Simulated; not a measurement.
Starting geometry of a relaxation of a model of amorphous Zr$_{6}$Si$_{16}$O$_{44}$, as a machine-learned potential (CHGNet) left it. It is a model cell: composition and starting density were chosen by hand, and all elements were melted together.

```xyz
66
Lattice="9.6650 0.0000 0.0000 0.0000 9.6650 0.0000 0.0000 0.0000 9.6650" Properties=species:S:1:pos:R:3 pbc="T T T"
Zr     1.2861     7.9847     0.3665
Zr     2.5429     4.1438     5.4067
Zr     5.1108     3.3760     8.2876
Zr     2.8651     8.0873     5.7575
Zr     9.3895     9.2225     3.0708
Zr     5.3931     7.1676     0.0718
Si     4.8400     0.8603     1.0280
Si     1.1626     5.8494     2.8412
Si     7.5441     5.2548     6.5138
Si     8.5457     5.8034     9.0221
Si     9.5214     0.7201     8.2469
Si     0.6562     1.2883     5.5544
Si     7.2089     8.0350     5.2438
Si     7.6811     1.3424     0.9597
Si     2.7153     4.2221     0.7868
Si     5.2729     0.3173     6.5100
Si     3.0664     5.9569     8.2574
Si     8.3764     4.1004     1.7404
Si     4.5745     1.9121     3.9543
Si     5.0654     6.8019     3.5019
Si     6.4809     4.2685     3.9938
Si     1.8941     1.4932     0.5339
O      3.7421     3.7249     6.9196
O      5.4072     1.4802     7.6075
O      4.4511     0.8400     5.1758
O      0.8701     7.4577     2.4739
O      6.6363     4.2480     7.3936
O      6.1236     1.8630     0.7316
O      4.2495     3.8052     0.5223
O      8.7188     8.2221     4.6699
O      0.2970     8.8411     8.5252
O      3.0225     7.3411     9.2287
O      5.0476     6.5863     1.9048
O      3.7367     7.5511     4.0790
O      3.3840     3.0089     3.9877
O      4.5183     0.9822     2.6143
O      1.2554     0.2447     1.4221
O      1.5858     5.7015     4.3872
O      6.3286     7.7546     3.8856
O      5.2977     9.0779     0.5084
O      5.9970     2.7191     4.1175
O      1.2099     2.7855     5.8121
O      2.5050     6.2868     6.7676
O      4.6758     5.7364     8.3635
O      7.7119     4.5548     5.0384
O      9.5682     4.8784     2.5075
O      9.1903     1.0210     6.7003
O      8.2533     4.4041     0.1502
O      7.2724     6.7945     9.2672
O      8.2204     1.1349     9.1170
O      2.4193     5.4200     1.8652
O      1.7084     0.0135     5.6504
O      0.0571     1.2072     4.0487
O      5.2194     5.3171     4.2455
O      6.7121     9.3803     6.0206
O      7.8742     9.6491     1.8461
O      1.1387     1.6151     8.7639
O      2.1771     4.8001     8.9835
O      0.1669     6.4365     0.0848
O      8.8804     5.4974     7.4411
O      8.5058     2.4758     1.8054
O      3.4629     1.1697     0.1960
O      7.0000     4.5548     2.4821
O      6.9723     6.7690     6.2472
O      1.8059     2.9396     1.2674
O      4.3258     8.6998     6.9649
```

All values below come from PBE, scalar-relativistic without spin-orbit coupling (plane waves to 420 eV, PAW). Sampling: the zone centre alone; Fermi-Dirac width 0.02 eV; no spin polarisation. The cell may change its volume and shape.

Neighbours within Zr-Zr 3.41 Å, Zr-Si 2.93 Å, Zr-O 2.78 Å, Si-Si 2.60 Å, Si-O 1.90 Å, O-O 1.58 Å count as bonded. Two cations that share two anions don't count as bonded, nor two that share one unless they lie closer than Zr-Zr 3.32 Å, Zr-Si 2.85 Å, Si-Si 2.38 Å.

What does the relaxation do?

The energy falls by 21 meV/atom in 21 steps, and the largest force component goes from 0.52 to 0.015 eV/Å. The calculation finished and met its thresholds. The volume changes by +10.3 %, to 995.7 Å³ (the energy change holds a step of up to some meV/atom where a fresh plane-wave basis is taken at the new cell). Stress components of up to 0.1 GPa stay. Mean coordination at one set of cut-offs (metal atoms count anions alone where O, N, F or Cl are present): Zr 4.83 to 4.83, Si 4.00 to 4.00, O 2.11 to 2.11.

How do the atoms move (Å, apart from the cell's own change and a common shift)?


```
atom     dx     dy     dz
----  -----  -----  -----
O56    0.92  -0.13  -0.16
O52   -0.49  -0.34  -0.65
O28    0.55  -0.62  -0.01
O50    0.71   0.26   0.15
O66   -0.51   0.50  -0.28
O42    0.25  -0.37  -0.57
O57    0.67  -0.16  -0.15
O53   -0.63  -0.10   0.25
Zr3   -0.41   0.36  -0.38
O49   -0.40  -0.42   0.28
O43   -0.35   0.46   0.26
O23   -0.21   0.33  -0.46
O36    0.58  -0.12  -0.04
O37    0.54   0.04  -0.25
Zr2    0.02  -0.30  -0.51
O62    0.56   0.11   0.12
Si22   0.56  -0.06  -0.12
Zr5   -0.09  -0.27   0.49
O32   -0.42   0.02   0.37
Si11   0.55   0.13   0.06
Si14   0.54  -0.13   0.03
O35    0.33  -0.02  -0.44
O47    0.47   0.18   0.15
O59   -0.42   0.29   0.02
O30   -0.48  -0.06   0.14
O24   -0.37   0.31  -0.14
O44   -0.38   0.31  -0.09
Si7    0.44  -0.22  -0.02
O34   -0.15  -0.33   0.33
O55   -0.40  -0.03   0.26
Zr6   -0.27  -0.30   0.25
Si17  -0.33   0.29   0.12
O60   -0.38  -0.10   0.23
O39   -0.36   0.00   0.28
Zr1   -0.37   0.20   0.16
Si13  -0.38  -0.02   0.21
O65    0.32   0.01  -0.28
O29    0.01   0.30  -0.30
Si16  -0.31   0.24  -0.10
O27   -0.36   0.16  -0.07
Si19   0.34   0.04  -0.20
O25    0.13   0.28  -0.17
O33   -0.22   0.00   0.24
O40    0.02  -0.31  -0.01
O63    0.25   0.05   0.18
Si10  -0.22  -0.05   0.21
Si9   -0.23   0.03   0.14
Si20  -0.14  -0.10   0.20
O31    0.24   0.09  -0.05
O38    0.07  -0.22  -0.11
Zr4   -0.25   0.00   0.05
O48    0.17  -0.02   0.18
O64   -0.17   0.04   0.17
O41    0.20   0.04  -0.09
O26   -0.08  -0.08   0.19
Si12  -0.12  -0.09  -0.16
Si15   0.02   0.08  -0.19
O45   -0.08   0.02   0.18
Si18   0.13  -0.04   0.10
O61    0.09  -0.01   0.13
Si21   0.14   0.01   0.05
O58   -0.03   0.09  -0.10
O54    0.12  -0.06   0.01
O46    0.12  -0.06   0.00
O51   -0.08  -0.04  -0.08
Si8    0.03  -0.07  -0.03
```
